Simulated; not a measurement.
## A series of runs on YSi2 (P6/mmm, 3 atoms in the cell)

```
CELL_PARAMETERS angstrom
      3.74459     0.00000     0.00000
     -1.87230     3.24291     0.00000
      0.00000     0.00000     4.04768
ATOMIC_POSITIONS crystal
  Y  0.00000 0.00000 0.00000
  Si 0.33333 0.66667 0.50000
  Si 0.66667 0.33333 0.50000
```

Base run A: RPBE, default PAW files made with PBE run with an electronic-structure code, self-consistent single point.

Its settings: basis.ecutwfc = 30.9 Ry; kpoints.mp_grid.grid = 5 5 4; hamiltonian.xc = rpbe; hamiltonian.pseudopotentials = {kind: paw} (the program's default PAW files); scf.occupations.method = methfessel_paxton; scf.occupations.width = 0.0073 Ry.

The starting cell comes from a database of published, mostly measured structures (it also holds non-ambient and calculated ones), without a prior relaxation at this level. Its lattice was rescaled by a random factor within 2.5 % of one. In the base run, with a pressure of about 26 GPa the cell is away from its equilibrium volume at this level. The program's pressure includes its estimate of the finite-basis (Pulay) stress. Without a gap this mesh is coarse (it stands for a supercell whose shortest vector is 16 Å).

ΔF is the free energy per atom less that of run A. TS is the internal energy less the free energy; with the tetrahedron method (run J) it isn't a smearing entropy. 

Run A gave: pressure (GPa) 26.07; TS (meV/atom) 1.0.

Runs:
- B: scf.occupations.method, scf.occupations.width = gaussian, 0.0073 Ry
- C: scf.occupations.method, scf.occupations.width = gaussian, 0.0147 Ry
- D: scf.occupations.method, scf.occupations.width = fermi_dirac, 0.0073 Ry
- E: scf.occupations.method, scf.occupations.width = fermi_dirac, 0.0147 Ry
- F: scf.occupations.method, scf.occupations.width = methfessel_paxton, 0.0037 Ry
- G: scf.occupations.method, scf.occupations.width = methfessel_paxton, 0.022 Ry
- H: scf.occupations.method, scf.occupations.width = cold, 0.0073 Ry
- I: scf.occupations.method, scf.occupations.width = cold, 0.0147 Ry
- J: scf.occupations.method, scf.occupations.width = tetrahedron, default

### Question
What does run J change against A?

### Answer
The free energy drops by 4.9 meV/atom and the pressure goes from 26.07 to 26.23 GPa.

### Question
What does run D change against A?

### Answer
The free energy falls by 7.3 meV/atom and the pressure goes from 26.07 to 26.35 GPa.

```tsv
run	ΔF (meV/atom)	pressure (GPa)	TS (meV/atom)
A	0.00	26.07	1.0
B	-1.54	26.18	3.1
C	-5.0	26.32	7.8
D	-7.3	26.35	12.3
E	-25.8	26.51	49.4
F	0.34	25.97	0.2
G	-1.26	26.29	-1.0
H	-0.09	26.12	1.3
I	-1.72	26.28	3.3
J	-4.9	26.23	0.6
```

Keys are those of the program.
